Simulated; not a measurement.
The reference is Al₄C₃ (space group R-3m, No. 166; a = 3.338 Å, c = 24.980 Å (hexagonal axes)).

Now apply this change: full substitution C → As, then cell and atoms are relaxed.

Levels (PAW): PBEsol (420 eV, no SOC); r2SCAN (500 eV, scalar-relativistic without spin-orbit coupling).

The geometry is relaxed with PBEsol.

| Property | Result |
|---|---|
| PBEsol pressure | 0.0 GPa |

Task: What does r2SCAN give at this geometry for the pressure?

Result: The pressure goes from zero to 0.4 GPa.

Single points use the geometry relaxed with PBEsol. Their cutoffs differ, which shifts pressures a little. Whether these cells are dynamically stable was not tested. As relaxed here, Al4As3 is a hypothetical phase, not in the database extracts checked. All final runs are without spin polarisation. An odd electron count without spin: Al4As3. Al4As3 changed shape or symmetry markedly on relaxing and may have left the parent's structure type.
